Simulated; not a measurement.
Results of LDA (plane waves, PAW) for chalcopyrite LiInTe2.

Numerical settings: plane-wave cutoff 520 eV, 8×8×8 k mesh, Fermi–Dirac smearing 0.01 eV, scalar-relativistic PAW data made under PBE.

Energies at three volumes about the minimum:

```csv
V (Å³/atom),E − E_lowest (meV/atom)
30.440,1.16
31.061,0.00
31.683,1.07
```

### Question
Fit a parabola by hand: where is the minimum, and what is the bulk modulus?

### Answer
Slopes: (0.00 − 1.16)/(31.061 − 30.440) = -1.868 and (1.07 − 0.00)/(31.683 − 31.061) = 1.720 meV/Å³. Curvature E″ = 2 × (1.720 − (-1.868))/(31.683 − 30.440) = 5.773 meV/Å⁶. From the middle of the first interval, the slope vanishes at V0 = 30.7505 − (-1.868)/5.773 = 31.074 Å³/atom. B = V0 E″ = 31.074 × 5.773 meV/Å³ × 0.1602 GPa per meV/Å³ = 28.7 GPa. The full Birch–Murnaghan fit to all volumes gives V0 = 31.062 Å³/atom and B0 = 28.6 GPa.

Shape and atoms are relaxed at each volume.

Measured, for comparison: equilibrium volume per atom 31.88 Å³/atom (temperature not stated, no zero-point or thermal correction, from a published cell, temperature and pressure not stated; as tabulated in Ma and Brik (2014), arXiv:1410.7489). Computed less measured: equilibrium volume per atom -2.6 %.
